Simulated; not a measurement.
Relaxation of the outer planes of the (221) surface of bcc Na in its 1x1 cell, outermost plane spacing 0.70 Å in the ideal cut.

Computed with PBE (plane waves to 420 eV, PAW).

Model: 15-atom slab, 9.8 Å thick at the start (thin: gaps and levels are the slab's own), 7x5x1 mesh, Fermi-Dirac 0.1 eV, dipole correction, all atoms relaxed; held to the part of the start's symmetry that mesh and held atoms allow; no spin, no spin-orbit, no U.

```
plane  atoms  bulk spacing to the next (Å)  relaxed spacing (Å)  change (%)  rumpling (Å)
-----  -----  ----------------------------  -------------------  ----------  ------------
1         Na                         0.700                    …           …          0.00
2         Na                         0.700                0.544       -22.3          0.00
```

Task: Some entries are withheld; supply them.

Result: 
- 1, relaxed spacing (Å): 0.540
- 1, change (%): -22.9
